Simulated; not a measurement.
Computed with PBE (plane waves to 420 eV, PAW).

Electrostatic potential energy of an electron, averaged over planes parallel to the surface, in eV from the Fermi level, for a constructed model of the (111) surface of fcc Ni, ferromagnetic, a layer of Ru in place of the second plane (bottom of the slab: a bare face, its two planes held):

(z (Å), V (eV)): (3.83, 5.07); (4.12, 5.07); (4.42, 5.07); (4.71, 5.06); (5.01, 5.05); (5.30, 5.03); (5.59, 4.99); (5.89, 4.90); (6.18, 4.70); (6.48, 4.27); (6.77, 3.34); (7.07, 1.33); (7.36, -4.58); (7.66, -14.15); (7.95, -20.30); (8.24, -18.63); (8.54, -10.37); (8.83, -2.08); (9.13, -0.45); (9.42, -5.87); (9.72, -15.24); (10.01, -20.64); (10.31, -18.20); (10.60, -9.60); (10.89, -1.75); (11.19, -0.73); (11.48, -6.83); (11.78, -16.09); (12.07, -20.72); (12.37, -17.41); (12.66, -8.45); (12.96, -1.14); (13.25, -0.69); (13.54, -7.15); (13.84, -16.40); (14.13, -20.74); (14.43, -17.25); (14.72, -8.38); (15.02, -1.68); (15.31, -2.24); (15.61, -10.35); (15.90, -24.29); (16.19, -33.73); (16.49, -31.74); (16.78, -19.78); (17.08, -6.74); (17.37, -1.40); (17.67, -3.20); (17.96, -11.65); (18.26, -19.25); (18.55, -19.90); (18.84, -13.09); (19.14, -3.60); (19.43, 1.63); (19.73, 3.47); (20.02, 4.32); (20.32, 4.72); (20.61, 4.91); (20.91, 5.00); (21.20, 5.04); (21.49, 5.06); (21.79, 5.07); (22.08, 5.08); (22.38, 5.08); (22.67, 5.08)

Model: 6-atom slab, 10.4 Å thick at the start (thin: gaps and levels are the slab's own), 17x17x1 mesh, Fermi-Dirac 0.1 eV, dipole correction, 2 atoms held, the rest relaxed; start symmetry kept, larger cells not searched; spin-polarised, started ferromagnetic and ending with about 2.1 μB a cell, the top Ni plane weakly antiparallel (about -0.19 μB) to the Ni planes below the Ru, other spin states not compared; orders that need a larger cell were not tried, no spin-orbit, no U. It is one candidate, not shown to be the stable structure of the face.

The wells at the atomic planes are those of the smoothed PAW potential, so their depths depend on the potentials used; the levels in the vacuum don't suffer from this.

The vacuum level lies 5.08 eV above the Fermi level over the top face and 5.07 eV above it under the bottom face.
